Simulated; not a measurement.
System: CsCl-type TlI (high-temperature phase). Method: PBE (PAW).

Numerical settings: plane-wave cutoff 500 eV, scalar-relativistic PAW data made under PBE.

Computed at the level's own relaxed cell.

**Question.** Estimate the volume per atom and lattice parameter a that the calculation returns.

**Answer.** 
volume per atom: 39.30 Å³/atom
lattice parameter a: 4.283 Å

Note: the volume lies 6 % above that of the published cell.

Spin–orbit coupling is not included; it can shift volumes and moduli of such heavy elements.

The program is a code for electronic structure.
